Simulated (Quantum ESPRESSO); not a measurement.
One base run on LuCdNi4 (F-43m, 6 atoms in the cell) and variants with one or two settings moved

```xyz
6
Lattice="0.0000 3.3957 3.3957 3.3957 0.0000 3.3957 3.3957 3.3957 0.0000" Properties=species:S:1:pos:R:3 pbc="T T T"
Lu     5.0935     5.0935     5.0935
Cd     0.0000     0.0000     0.0000
Ni     2.5423     2.5423     2.5423
Ni     2.5423     4.2491     4.2491
Ni     4.2491     4.2491     2.5423
Ni     4.2491     2.5423     4.2491
```

Base run A: PBEsol, PSlibrary ultrasoft (PBE) pseudopotentials (Quantum ESPRESSO 7.5), self-consistent single point.

Its settings: ecutwfc = 50 Ry; ecutrho = 600 Ry; occupations = smearing; smearing = gauss; degauss = 0.0099958 Ry; input_dft = pbesol; K_POINTS = automatic 5 5 5 0 0 0; conv_thr = 1e-10 Ry; mixing_beta = 0.4.

The starting cell comes from a database of computed structures (which also holds hypothetical and non-ambient phases and stackings), without a prior relaxation at this level. Its lattice was rescaled by a random factor within 2.5 % of one. Spin polarisation is off. In the base run, with a pressure of about 4 GPa the cell is away from its equilibrium volume at this level.

ΔF is the free energy per atom less that of run A. A dash stands where there is no value to compare (another energy zero or no entropy term, no result, no spin, no clean gap, or a mesh too coarse for one). Total energies depend on the potentials, the functional and any Hubbard or dispersion term, so they are compared only between runs that share all of them.

Run A gave: pressure (GPa) 3.77; largest force (eV/Å) 0.025; k-points 10.

Runs:
- B: opposed starting moments (0 0 2 2 -2 2 μB); nspin: default → 2
- C: ecutwfc: 50 Ry → 45 Ry; ecutrho: 600 Ry → 540 Ry
- D: input_dft: pbesol → rvv10 [rVV10]
- E: nbnd: default → 48
- F: K_POINTS: automatic 5 5 5 0 0 0 → automatic 9 9 9 0 0 0
- G: conv_thr: 1e-10 Ry → 7.3e-14 Ry
- H: input_dft: pbesol → vdw-df-ob86 [optB86b-vdW]
- I: mixing_ndim: default → 20
- J: mixing_beta: 0.4 → 0.2; mixing_mode: default → plain

### Question
What does run C change against A?

### Answer
The free energy goes up by 20.1 meV/atom, the pressure goes from 3.77 to 3.20 GPa and the largest force moves little (0.025 to 0.026 eV/Å).

### Question
What does run F change against A?

### Answer
The free energy is nearly the same (within 1 meV/atom), the pressure moves little (3.77 to 3.69 GPa) and the largest force goes from 0.025 to 0.015 eV/Å.

```
run  ΔF (meV/atom)  pressure (GPa)  largest force (eV/Å)  k-points
---  -------------  --------------  --------------------  --------
A             0.00            3.77                 0.025        10
B                –            3.76                 0.025        19
C             20.1            3.20                 0.026        10
D                –           15.05                 0.059        10
E             0.00            3.76                 0.025        10
F            -0.88            3.69                 0.015        35
G             0.00            3.76                 0.025        10
H                –            6.45                 0.041        10
I             0.00            3.76                 0.025        10
J             0.00            3.76                 0.025        10
```
